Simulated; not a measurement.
A structure of (CaO)4/(CdO)6 rock salt (001) superlattice on CdO off equilibrium:

```
CELL_PARAMETERS angstrom
      3.37113     0.00000     0.00000
      0.00000     3.37113     0.00000
      0.00000     0.00000    24.04442
ATOMIC_POSITIONS crystal
  Ca 0.00000 0.00000 0.00000
  O  0.50000 0.50000 0.00000
  Ca 0.50000 0.50000 0.10127
  O  0.00000 0.00000 0.10127
  Ca 0.00000 0.00000 0.20254
  O  0.50000 0.50000 0.20254
  Ca 0.50000 0.50000 0.30381
  O  0.00000 0.00000 0.30381
  Cd 0.00000 0.00000 0.40402
  O  0.50000 0.50000 0.40402
  Cd 0.50000 0.50000 0.50317
  O  0.00000 0.00000 0.50317
  Cd 0.00000 0.00000 0.60233
  O  0.50000 0.50000 0.60233
  Cd 0.50000 0.50000 0.70148
  O  0.00000 0.00000 0.70148
  Cd 0.00000 0.00000 0.80063
  O  0.50000 0.50000 0.80063
  Cd 0.50000 0.50000 0.89979
  O  0.00000 0.00000 0.89979
```

Method: PBE (plane waves to 420 eV, PAW). No spin–orbit coupling. Its k-point mesh 9×9×2, Fermi–Dirac width 0.01 eV.

Question: What forces act on the atoms (eV/Å, in the order given), and what is the pressure?

Answer: 
| atom | Fx | Fy | Fz |
|---|---|---|---|
| Ca1 | 0.000 | 0.000 | -0.463 |
| O2 | 0.000 | 0.000 | 0.420 |
| Ca3 | 0.000 | 0.000 | -0.017 |
| O4 | 0.000 | 0.000 | 0.036 |
| Ca5 | 0.000 | 0.000 | 0.017 |
| O6 | 0.000 | 0.000 | -0.036 |
| Ca7 | 0.000 | 0.000 | 0.463 |
| O8 | 0.000 | 0.000 | -0.420 |
| Cd9 | 0.000 | 0.000 | 0.109 |
| O10 | 0.000 | 0.000 | -0.091 |
| Cd11 | 0.000 | 0.000 | -0.008 |
| O12 | 0.000 | 0.000 | -0.052 |
| Cd13 | 0.000 | 0.000 | 0.003 |
| O14 | 0.000 | 0.000 | -0.001 |
| Cd15 | 0.000 | 0.000 | -0.003 |
| O16 | 0.000 | 0.000 | 0.001 |
| Cd17 | 0.000 | 0.000 | 0.008 |
| O18 | 0.000 | 0.000 | 0.052 |
| Cd19 | 0.000 | 0.000 | -0.109 |
| O20 | 0.000 | 0.000 | 0.091 |

Pressure: 0.79 GPa.
